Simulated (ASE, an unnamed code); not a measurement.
A thermal frame of CoSi2 (fluorite type), cell Co32Si64, with the crystal as the starting point [in the CHGNet run: it stayed crystalline; mean temperature 1180 K (target 1200 K); density 4.72 g/cm³, volume +5 % from the start crystal's; mean pressure -0.5 GPa against a target of 0], from MD with the machine-learned potential CHGNet 0.3.0 in ASE at 1200 K. Computed with PBEsol (plane waves, PAW; the unnamed code).

* **plane-wave cutoff**: 420 eV
* **k-points**: one point, (1/4, 1/4, 1/4)
* **Fermi-Dirac width**: 0.103 eV
* **spin**: not polarised; no spin-orbit coupling

A check of the k-sampling: on the last frame of the same run a denser mesh moved the PBE forces by 0.034 eV/Å rms, the static pressure by 0.00 GPa and the free energy by 3 meV/atom. CHGNet's forces on these frames are only 0.65 times the DFT ones, so the atoms are displaced more than DFT's own dynamics would at this temperature.

```yaml
crystal:
  lattice:
    - [10.90569, 0.00000, 0.00000]
    - [0.00000, 10.90569, 0.00000]
    - [0.00000, 0.00000, 10.90569]
  atoms:
    - { symbol: Co, position: [0.03304, 0.02028, 0.00973] }
    - { symbol: Si, position: [0.14822, 0.36125, 0.38462] }
    - { symbol: Si, position: [0.12685, 0.14981, 0.38518] }
    - { symbol: Co, position: [0.03030, 0.25555, 0.25596] }
    - { symbol: Si, position: [0.14003, 0.12416, 0.15146] }
    - { symbol: Si, position: [0.15872, 0.41239, 0.16208] }
    - { symbol: Co, position: [0.27530, 0.00310, 0.24175] }
    - { symbol: Si, position: [0.38904, 0.38888, 0.14418] }
    - { symbol: Si, position: [0.37478, 0.14942, 0.11650] }
    - { symbol: Co, position: [0.25839, 0.30232, 0.02638] }
    - { symbol: Si, position: [0.37053, 0.14266, 0.35179] }
    - { symbol: Si, position: [0.39092, 0.39655, 0.39640] }
    - { symbol: Co, position: [0.00968, 0.97717, 0.50467] }
    - { symbol: Si, position: [0.11135, 0.40886, 0.87986] }
    - { symbol: Si, position: [0.15294, 0.17453, 0.90774] }
    - { symbol: Co, position: [0.00603, 0.25801, 0.76984] }
    - { symbol: Si, position: [0.13926, 0.12073, 0.65691] }
    - { symbol: Si, position: [0.12259, 0.36725, 0.64804] }
    - { symbol: Co, position: [0.26735, 0.04076, 0.79295] }
    - { symbol: Si, position: [0.36502, 0.37346, 0.63681] }
    - { symbol: Si, position: [0.42731, 0.13806, 0.62885] }
    - { symbol: Co, position: [0.26705, 0.24455, 0.52494] }
    - { symbol: Si, position: [0.41531, 0.16891, 0.85233] }
    - { symbol: Si, position: [0.38472, 0.38442, 0.86977] }
    - { symbol: Co, position: [0.00909, 0.51628, 0.02785] }
    - { symbol: Si, position: [0.14659, 0.86902, 0.39878] }
    - { symbol: Si, position: [0.15801, 0.63440, 0.41907] }
    - { symbol: Co, position: [0.95651, 0.80483, 0.25249] }
    - { symbol: Si, position: [0.13085, 0.63742, 0.16800] }
    - { symbol: Si, position: [0.15311, 0.87924, 0.15049] }
    - { symbol: Co, position: [0.25480, 0.52835, 0.28771] }
    - { symbol: Si, position: [0.39247, 0.88571, 0.12156] }
    - { symbol: Si, position: [0.36101, 0.66970, 0.17149] }
    - { symbol: Co, position: [0.26315, 0.75650, 0.03204] }
    - { symbol: Si, position: [0.38476, 0.64082, 0.41665] }
    - { symbol: Si, position: [0.40306, 0.92400, 0.37203] }
    - { symbol: Co, position: [0.03237, 0.48772, 0.50141] }
    - { symbol: Si, position: [0.13767, 0.90152, 0.87660] }
    - { symbol: Si, position: [0.15054, 0.62625, 0.86762] }
    - { symbol: Co, position: [0.03390, 0.74311, 0.74335] }
    - { symbol: Si, position: [0.14199, 0.60921, 0.63309] }
    - { symbol: Si, position: [0.13612, 0.87797, 0.64846] }
    - { symbol: Co, position: [0.26364, 0.50974, 0.77021] }
    - { symbol: Si, position: [0.40652, 0.90929, 0.63018] }
    - { symbol: Si, position: [0.39885, 0.61974, 0.66026] }
    - { symbol: Co, position: [0.27899, 0.78394, 0.52518] }
    - { symbol: Si, position: [0.38212, 0.63520, 0.91341] }
    - { symbol: Si, position: [0.36126, 0.87360, 0.88629] }
    - { symbol: Co, position: [0.49944, 0.02337, 0.00058] }
    - { symbol: Si, position: [0.65232, 0.38083, 0.38081] }
    - { symbol: Si, position: [0.62068, 0.15137, 0.39420] }
    - { symbol: Co, position: [0.50275, 0.27220, 0.27859] }
    - { symbol: Si, position: [0.59712, 0.15818, 0.14412] }
    - { symbol: Si, position: [0.63642, 0.40043, 0.16482] }
    - { symbol: Co, position: [0.75552, 0.05979, 0.23721] }
    - { symbol: Si, position: [0.88385, 0.39135, 0.13557] }
    - { symbol: Si, position: [0.88988, 0.16917, 0.11610] }
    - { symbol: Co, position: [0.74189, 0.27828, 0.04820] }
    - { symbol: Si, position: [0.89601, 0.14314, 0.37277] }
    - { symbol: Si, position: [0.90752, 0.38766, 0.39116] }
    - { symbol: Co, position: [0.53035, 0.00530, 0.52426] }
    - { symbol: Si, position: [0.63144, 0.40307, 0.87132] }
    - { symbol: Si, position: [0.64742, 0.16457, 0.89074] }
    - { symbol: Co, position: [0.53009, 0.27482, 0.72851] }
    - { symbol: Si, position: [0.67280, 0.13095, 0.62387] }
    - { symbol: Si, position: [0.66743, 0.40811, 0.63709] }
    - { symbol: Co, position: [0.78866, 0.99458, 0.76880] }
    - { symbol: Si, position: [0.89726, 0.34628, 0.64333] }
    - { symbol: Si, position: [0.92043, 0.10007, 0.63586] }
    - { symbol: Co, position: [0.75650, 0.27235, 0.49301] }
    - { symbol: Si, position: [0.87948, 0.13703, 0.89005] }
    - { symbol: Si, position: [0.89923, 0.39482, 0.90099] }
    - { symbol: Co, position: [0.49894, 0.50809, 0.01833] }
    - { symbol: Si, position: [0.63670, 0.88503, 0.38361] }
    - { symbol: Si, position: [0.60631, 0.62847, 0.39403] }
    - { symbol: Co, position: [0.52821, 0.78395, 0.26150] }
    - { symbol: Si, position: [0.61958, 0.64997, 0.16397] }
    - { symbol: Si, position: [0.64870, 0.91430, 0.13598] }
    - { symbol: Co, position: [0.76096, 0.53077, 0.29006] }
    - { symbol: Si, position: [0.87464, 0.91554, 0.12949] }
    - { symbol: Si, position: [0.88813, 0.63027, 0.14806] }
    - { symbol: Co, position: [0.78352, 0.74753, 0.03660] }
    - { symbol: Si, position: [0.90079, 0.65888, 0.37284] }
    - { symbol: Si, position: [0.85572, 0.89588, 0.39528] }
    - { symbol: Co, position: [0.51869, 0.51561, 0.51300] }
    - { symbol: Si, position: [0.65915, 0.89610, 0.90131] }
    - { symbol: Si, position: [0.61885, 0.65146, 0.91141] }
    - { symbol: Co, position: [0.50099, 0.77365, 0.78870] }
    - { symbol: Si, position: [0.64798, 0.62275, 0.64045] }
    - { symbol: Si, position: [0.64377, 0.87857, 0.66875] }
    - { symbol: Co, position: [0.77775, 0.51197, 0.76774] }
    - { symbol: Si, position: [0.90172, 0.86807, 0.65411] }
    - { symbol: Si, position: [0.90201, 0.63171, 0.63769] }
    - { symbol: Co, position: [0.76603, 0.74610, 0.49729] }
    - { symbol: Si, position: [0.90218, 0.63257, 0.87196] }
    - { symbol: Si, position: [0.90179, 0.89887, 0.89684] }
```

### Question
Give the forces on atoms 16, 18, 25, 45, 63, 72 (eV/Å), the static pressure (no kinetic part).

### Answer

```json
[
 {"atom": "Co16", "Fx Fy Fz": "0.471 -1.358 1.466"},
 {"atom": "Si18", "Fx Fy Fz": "1.849 0.404 -1.210"},
 {"atom": "Co25", "Fx Fy Fz": "1.106 0.274 -0.213"},
 {"atom": "Si45", "Fx Fy Fz": "0.146 1.221 -0.321"},
 {"atom": "Si63", "Fx Fy Fz": "-0.456 -0.763 -0.341"},
 {"atom": "Si72", "Fx Fy Fz": "-2.266 -0.494 -0.424"}
]
```
- static pressure (no kinetic part): -3.73 GPa
